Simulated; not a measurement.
# HgF2: transverse stress against strain

HgF2 (fluorite, Fm-3m, 14.160 Å³/atom and stress up to 0.01 GPa in the relaxed cell, cube axes along x, y and z) under a strain ε along a cube axis (axis z), the other axes held. PBEsol in a plane-wave DFT program (PAW, default set), 420 eV, 10×10×10 Γ-centred mesh, Fermi-Dirac smearing 0.05 eV; ions are relaxed, or left where forces stay under 0.02 eV/Å, within the symmetry of each cell. Stress is positive for a compressed cell.

Here s stands for strain and y for stress xx.

| strain (%) | stress xx (GPa) |
|---|---|
| -1.50 | 1.21 |
| -1.00 | 0.79 |
| -0.50 | 0.40 |
| 0.00 | 0.01 |
| 0.50 | -0.36 |
| 1.00 | -0.72 |
| 1.50 | -1.07 |
| 3.00 | ? |

Problem. Using a straight line, estimate the missing y at s = 3.00 from the other rows, showing the fit.

Solution. Means: s 0, y 0.037. About the means, the sum of products is -5.3100 and the sum of squares of s is 7.0000; the slope is their ratio. Least squares gives y = 0.037 - 0.7586·s. Residuals (row less fit): 0.035, -0.006, -0.016, -0.027, -0.018, 0.002, 0.031; standard error 0.027 (degrees of freedom: 5). The slope gives the elastic constant C12 = 76 ± 1 GPa (± standard error of the fit, which holds the terms cut off). At the withheld row, y = 0.037 - 0.7586 × 3.0 = -2.239 GPa. The calculation gives -2.04 GPa, 0.199 GPa above the prediction (6.1 % of the range of y in the table once this row is filled in). The row lies outside the fitted rows, so this is an extrapolation. From the scatter of the fitted rows alone, a prediction at this place has a standard error of 0.041 GPa, so the miss is 4.9 times that.

A polynomial of degree 2 through the 12 other runs of the series gives -2.04 there, so most of the miss is curvature that the fit leaves out. The start is a measured cell from the literature; how it stands against other phases or cation orders wasn't checked. Spin-orbit coupling is left out, which can shift these values for the heavy elements here. Rows are the converged runs of the series near zero and its far end, less any whose ions stayed unrelaxed beside relaxed ones; series whose fitted rows scatter by over a few per cent of the range, as at a crossing or softening among them, aren't shown in this form. Most that stay on the fit to the last digits aren't either.
